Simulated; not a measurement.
# Energy of wurtzite BN (high-pressure phase) less that of hexagonal BN, by level of theory

No measured value is used here.

```
level (code)         value (meV/atom)
-------------------  ----------------
LDA                      -44
PBE                        …
PBEsol                     …
PBE-D3(BJ)                13
PBE-D4                     4
rVV10                    113
r²SCAN                    78
HSE06                      …
PBE0                      55
```

Problem. Some entries are withheld; supply them.

Solution. 
- PBE, value (meV/atom): 94
- PBEsol, value (meV/atom): -12
- HSE06, value (meV/atom): 59

Values are at the level's own equilibrium cell; PBE0 at the r²SCAN cell. The program's density-functional and Hartree–Fock values are scalar-relativistic unless marked +SOC, with PAW data made under PBE.
